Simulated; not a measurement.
# Element substitutions in hypothetical zinc blende TiP

The parent structure is TiP in the zinc blende structure (space group F-43m, No. 216; a hypothetical phase, not in the database extracts checked).

```cif
data_P4Ti4
_chemical_formula_sum 'P4 Ti4'
_space_group_name_H-M_alt 'F-43m'
_space_group_IT_number 216
_space_group_name_Hall 'F -4 2 3'
_cell_length_a 5.53796
_cell_length_b 5.53796
_cell_length_c 5.53796
_cell_angle_alpha 90.000
_cell_angle_beta 90.000
_cell_angle_gamma 90.000
loop_
_atom_site_label
_atom_site_type_symbol
_atom_site_symmetry_multiplicity
_atom_site_Wyckoff_symbol
_atom_site_fract_x
_atom_site_fract_y
_atom_site_fract_z
_atom_site_occupancy
P1 P 4 c 0.25000 0.25000 0.25000 1
Ti1 Ti 4 a 0.00000 0.00000 0.00000 1
```
(The calculation used a cell of 2 atoms; values per cell refer to that cell.)

Each row replaces one element on all its sites; cell and atoms are relaxed.

Level of theory: r2SCAN (PAW, no spin-orbit coupling).

Problem. Only one of these has a band gap. Which?
A) P → B
B) P → Al
C) Ti → V

Solution. C, Ti → V. Computed: P → B: zero; Ti → V: 0.10 eV; P → Al: zero

Other magnetic orders, which the real material may have, were not ruled out. No phonon test of stability was made. As relaxed here, VP and TiAl are hypothetical phases, not in the database extracts checked. VP was run spin-polarised and is ferromagnetic here, with 2 µB per cell of 2 atoms; its gap is that of this state. The other runs are not spin-polarised. TiB, TiP and TiAl have an odd electron count per cell, so without spin polarisation their gap is zero by construction. TiB, TiP and TiAl have a high density of states at the Fermi level and may be magnetic at this level. A zero or small gap of VP can be the functional's error rather than a property of the material.
